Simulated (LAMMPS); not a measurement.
Symmetric tilt boundaries about [111] in Ni (fcc) at 0 K, each the lowest of many starting structures.

Computed with classical force field (static), pair style eam/alloy, file NiAlH_jea.eam.alloy; code LAMMPS.

```json
[
 {"rotation (°)": "21.8", "energy": "1.07 J/m²", "Σ": "21", "excess volume": "0.40 Å", "plane": "(21-3)"},
 {"rotation (°)": "27.8", "energy": "1.13 J/m²", "Σ": "13", "excess volume": "0.40 Å", "plane": "(52-7)"},
 {"rotation (°)": "32.2", "energy": "1.12 J/m²", "Σ": "39", "excess volume": "0.38 Å", "plane": "(5-72)"},
 {"rotation (°)": "38.2", "energy": "1.12 J/m²", "Σ": "7", "excess volume": "0.36 Å", "plane": "(41-5)"},
 {"rotation (°)": "42.1", "energy": "1.14 J/m²", "Σ": "93", "excess volume": "0.36 Å", "plane": "(7 -11 4)"},
 {"rotation (°)": "50.6", "energy": "1.12 J/m²", "Σ": "37", "excess volume": "0.34 Å", "plane": "(10 1 -11)"}
]
```
